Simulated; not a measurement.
Consider SrTiO₃ in the cubic perovskite structure (space group Pm-3m, No. 221; a = 3.8911 Å). Axes: x, y, z lie along the cube axes.

Level of theory: PBEsol (plane waves to 420 eV, PAW, spin-orbit coupling left out).

For the base:

```
Property                        Result
-----------------------------  -------
Shortest interatomic distance  1.946 Å
```

Modification: tensor shear ε_xy = +1.67 % (engineering shear γ = 0.0334); the atoms relax in the strained cell.

What happens to the shortest interatomic distance and stress?

The shortest interatomic distance stays 1.946 Å; the stress (xx, yy, zz, yz, xz, xy; compression positive) amounts to (0.10, 0.10, 0.06, 0.00, 0.00, -3.83) GPa.

Stability against distortions was not tested. The final runs are not spin-polarised. Many cubic perovskites are stable only at high temperature; tilts and polar distortions were not tested.

The program is a code for electronic structure.
